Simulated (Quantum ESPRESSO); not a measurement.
Worked example: self-consistent single point of InBi (R3m, 2 atoms in the cell) in Quantum ESPRESSO.

Method of the run: PBEsol, PSlibrary PAW (PBE) pseudopotentials (plane waves; Quantum ESPRESSO).

The change in words: lattice scaled by 0.98; K_POINTS: automatic 4 4 4 0 0 0 → automatic 7 7 7 0 0 0. Reference geometry:
```yaml
crystal:
  lattice:
    - [0.00000, 3.39369, 3.39369]
    - [3.39369, 0.00000, 3.39369]
    - [3.39369, 3.39369, 0.00000]
  atoms:
    - { symbol: In, position: [0.00425, 0.00425, 0.00425] }
    - { symbol: Bi, position: [0.25000, 0.25000, 0.25000] }
```

Reference input (self-consistent single point, DFT, PBEsol, plane waves, PSlibrary PAW (PBE) pseudopotentials): ecutwfc = 50 Ry; ecutrho = 500 Ry; occupations = smearing; smearing = gaussian; degauss = 0.0073499 Ry; input_dft = pbesol; potentials = {In: In.pbe-dn-kjpaw_psl.1.0.0.UPF, Bi: Bi.pbe-dn-kjpaw_psl.1.0.0.UPF}; K_POINTS = automatic 4 4 4 0 0 0; conv_thr = 1e-10 Ry. This run's input differs from it in these lines:

```diff
@@ -10,3 +10,3 @@
  ibrav = 0
- celldm(1) = 9.0695588166
+ celldm(1) = 8.8881671592
  nat = 2
@@ -31,6 +31,6 @@
 ATOMIC_POSITIONS {angstrom}
-In    0.0288667356    0.0288667356    0.0288667356
-Bi    1.6968455000    1.6968455000    1.6968455000
+In    0.0282893994    0.0282893994    0.0282893994
+Bi    1.6629085000    1.6629085000    1.6629085000
 K_POINTS {automatic}
-4 4 4  0 0 0
+7 7 7  0 0 0
```

Log, with long lists cut:

```
     Self-consistent Calculation

     iteration #  1     ecut=    50.00 Ry     beta= 0.70

     Threshold (ethr) on eigenvalues was too large:
     Diagonalizing with lowered threshold

     total energy              =   -1300.56895255 Ry
     estimated scf accuracy    <       0.02687500 Ry

     iteration #  2     ecut=    50.00 Ry     beta= 0.70

     total energy              =   -1300.57292063 Ry
     estimated scf accuracy    <       0.00524722 Ry

     iteration #  3     ecut=    50.00 Ry     beta= 0.70

     total energy              =   -1300.57424848 Ry
     estimated scf accuracy    <       0.00040841 Ry

   [... 4 blocks of this kind left out ...]

     iteration #  8     ecut=    50.00 Ry     beta= 0.70

     total energy              =   -1300.57432306 Ry
     estimated scf accuracy    <          1.6E-10 Ry

     iteration #  9     ecut=    50.00 Ry     beta= 0.70
     End of self-consistent calculation

     the Fermi energy is     7.3687 ev

!    total energy              =   -1300.57432306 Ry
     estimated scf accuracy    <          3.1E-11 Ry
     smearing contrib. (-TS)   =      -0.00018841 Ry
     internal energy E=F+TS    =   -1300.57413465 Ry

     convergence has been achieved in   9 iterations

     Forces acting on atoms (cartesian axes, Ry/au):

     atom    1 type  1   force =    -0.00676290   -0.00676290   -0.00676290
     atom    2 type  2   force =     0.00676290    0.00676290    0.00676290

     Total force =     0.016566     Total SCF correction =     0.000004

          total   stress  (Ry/bohr**3)                   (kbar)     P=        5.12
   0.00003480   0.00003642   0.00003642            5.12        5.36        5.36
   0.00003642   0.00003480   0.00003642            5.36        5.12        5.36
   0.00003642   0.00003642   0.00003480            5.36        5.36        5.12

   JOB DONE.
```

The run converged in 9 iterations. Against the reference run the free energy drops by 66.6 meV/atom, the pressure goes from -1.23 to 0.51 GPa and the largest force goes from 0.259 to 0.301 eV/Å. These differences mix the compression with the change of k-mesh, so they aren't the effect of compression alone. The pressures are small and change sign between the two runs, so most of the energy drop comes from the coarse 4×4×4 mesh of the reference. The off-diagonal stresses in the log shouldn't be relied on, as this code's shear stresses with PAW files have a known fault.

The starting cell is a hypothetical zincblende-type InBi from a database of computed structures (the known compound is tetragonal, of the PbO type), without a prior relaxation at this level. Its lattice was rescaled by up to half a per cent. One atom was moved a little off its site on purpose. For this run, on top of that: lattice scaled by 0.98.

Cost on one core of a shared machine: roughly 50 s.
